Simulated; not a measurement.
```xyz
7
Lattice="3.2823 0.0000 0.0000 -1.6411 2.8425 0.0000 0.0000 0.0000 31.7400" Properties=species:S:1:pos:R:3 pbc="T T T"
Se     1.6411     0.9475     9.3497
Mo     0.0000     1.8950    11.0050
Se     1.6411     0.9475    12.8303
Hf     0.0000     0.0000    15.0669
Hf     1.6411     0.9475    17.4219
Hf     0.0000     0.0000    19.9935
Hf     1.6411     0.9475    22.3028
```

Levels used, each named beside its values: PBE+D3(BJ) (plane waves to 420 eV, PAW); PBE (plane waves to 420 eV, PAW); r2SCAN (plane waves to 500 eV, PAW). Geometries and values that name no level are of the first. Scalar-relativistic, without spin–orbit coupling; the runs are not spin-polarised. Its k-point mesh 15×15×1, Fermi–Dirac width 0.05 eV. A dipole correction is on.

**Question.** Name the layers and their stacking, and give its binding and band alignment.

**Answer.** Hf-slab (1×1) on MoSe2 (1×1), started at antiparallel, shifted by (1/3,2/3) (MoSe2 trigonal-prismatic (1H); facing atoms over hollows or bridges; layers strained to one cell); the local minimum reached from a spacing of 2.9 Å, and another start can end elsewhere.
```
Quantity                                                                                                                                                                                   Value
--------------------------------------------------------------------------------------------------  --------------------------------------------------------------------------------------------
step of the vacuum level across the stack (top less bottom)                                                                                                                             -0.14 eV
in-plane strain of Hf-slab against the same thin slab relaxed alone                                                                                                                       +4.2 %
interaction energy of the frozen layers                                                                                                                                            -122.1 meV/Å²
interaction energy without the D3 term at this geometry                                                                                                                             -63.1 meV/Å²
interaction energy at r2SCAN, without a dispersion term, at this geometry                                                                                                           -81.6 meV/Å²
spacing and interaction energy when relaxed at plain PBE                                                                        2.3 Å and -65.9 meV/Å²
work functions of the lower and upper faces                                                                                                                                     4.41 and 4.27 eV
estimate of the barrier from a rigid shift of the sheet's edges                                     withheld, since binding this strong or this close can mix the sheet's bands with the metal's
work function of the free Hf-slab face                                                                                                                                                   4.29 eV
electron barrier by the Schottky–Mott rule, from the layers frozen as in the stack                                                                                                       0.45 eV
```
